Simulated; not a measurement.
In an H-capped diamond nanowire along [110], 8 atoms a period besides the caps, the lowest empty band has its minimum at Γ and lies 0.017 eV higher 0.0773 Å⁻¹ away along the axis.

Calculation: PBE (plane waves to 420 eV, PAW). Mesh 1×1×12. No spin polarisation. It repeats along c; a and b span vacuum. An idealised model, cut from the bulk lattice. It keeps the symmetry and period of its start, so it need not be a minimum against all distortions.

**Question.** Estimate the electron mass along the axis.

**Answer.** For a parabola ΔE = ħ²Δk²/2m, and ħ²/2mₑ = 3.810 eV Å². So m/mₑ = 3.810 × 0.0773²/0.017 = 1.3. The curvature over a step a third as long gives 1.3; the band is close to a parabola here.
